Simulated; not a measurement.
Structure of amorphous silicon nitride (Si24N32) (periodic cell):

```xyz
56
Lattice="8.4713 0.0000 0.0000 0.0000 8.4713 0.0000 0.0000 0.0000 8.4713" Properties=species:S:1:pos:R:3 pbc="T T T"
Si     4.6780     1.6926     6.9788
Si     4.0025     6.6334     8.1826
Si     7.7227     3.5957     4.5861
Si     4.3437     1.0549     0.7531
Si     4.5560     3.2071     4.7723
Si     3.3741     0.3332     4.8394
Si     3.4849     4.5762     6.5269
Si     3.8644     4.0128     1.8611
Si     4.6892     6.0854     3.9714
Si     6.1414     1.9932     2.7700
Si     2.5105     7.7619     2.2690
Si     1.6162     6.8329     6.0469
Si     8.1609     3.7915     1.5457
Si     5.7351     5.4518     0.8339
Si     0.4992     1.0609     5.8521
Si     7.4174     0.6736     7.8808
Si     1.7699     2.5556     7.9123
Si     6.8000     5.9980     6.4492
Si     1.8596     2.3225     3.5000
Si     0.0962     6.5457     0.6434
Si     0.5297     4.5301     7.1703
Si     1.2810     5.2711     3.2546
Si     8.1835     0.6449     2.1898
Si     6.2996     8.3361     4.9497
N      1.4735     0.7765     2.5525
N      5.0121     5.2891     2.4460
N      1.9801     3.7356     6.6304
N      4.6373     2.3212     1.9237
N      7.5141     2.2068     1.7182
N      7.5633     4.4128     6.1481
N      2.3297     3.8577     2.7005
N      1.2456     5.9443     4.7405
N      0.8910     3.8066     0.3216
N      6.1389     2.9994     4.1326
N      3.9393     4.8147     4.8073
N      8.2815     4.3941     3.1586
N      3.7143     7.8712     0.9489
N      5.7602     1.0981     8.1851
N      7.4961     0.1609     6.1447
N      1.3674     6.4701     1.8933
N      7.9403     8.1310     0.7657
N      6.0822     6.6127     4.9519
N      7.3966     5.2074     0.8717
N      4.1026     4.8087     0.2567
N      4.8453     0.4975     5.7073
N      4.7258     3.2806     6.4716
N      6.7475     0.4166     3.3152
N      3.2580     1.7080     8.0673
N      1.8751     0.0434     5.6877
N      5.7369     6.4682     7.8104
N      3.6199     7.5307     3.6526
N      0.3979     1.6017     7.4893
N      3.0562     6.3074     6.8514
N      3.3123     1.9827     4.3266
N      0.3262     6.3199     7.3216
N      0.4543     2.2936     4.6197
```

Method: PBE, scalar-relativistic without spin-orbit coupling (plane waves to 420 eV, PAW).

Preparation: random packing, a CHGNet melt and quench, and a DFT relaxation. N atoms were pushed apart under 1.9 Å during the dynamics, to hinder bonds among them. The hot cell started wider than the set density and was brought back towards it in steps. It is the lowest in DFT energy of 2 quenches. It is a model cell: composition and starting density were chosen by hand, and all elements were melted together. No dispersion term was used. A short ab initio anneal came between quench and relaxation. Its density started from a set value of 3.08 and ended at 3.07 g/cm³. Cooling (nominally 300 K/ps over its main leg) ran many orders faster than in experiment, which tends to leave more defects and strain. One small periodic cell is one sample of the glass; other quenches scatter about these values. The volume was free in the relaxation, at fixed shape. Stress components on the final sampling reach 4.3 GPa.

Bonds are counted up to Si-Si 2.60 Å, Si-N 2.06 Å, N-N 1.70 Å. Two cations that share two anions don't count as bonded, nor two that share one unless they lie closer than Si-Si 2.38 Å.

Q: Give the coordination numbers, mean bond lengths and angles.

A: 
* **Mean coordination of Si by anions**: 3.96 (1 with 3, 23 with 4)
* **Mean coordination of N**: 2.97 (1 with 2, 31 with 3)
* **Mean Si-N bond**: 1.762 Å (spread 0.050 Å, 95 counted)
* **Bond angle at Si**: mean 109.4°, spread 12.6°
* **Bond angle at N**: mean 117.2°, spread 16.5°

Q: Which atoms depart from the most common coordination of their element?

A: Si18 has 3 (N42 1.77 Å, N30 1.78 Å, N50 1.79 Å); N32 has 2 (Si12 1.62 Å, Si22 1.63 Å).

Q: List the pairs of like atoms that count as bonded by the rules above.

A: There are none by these rules.
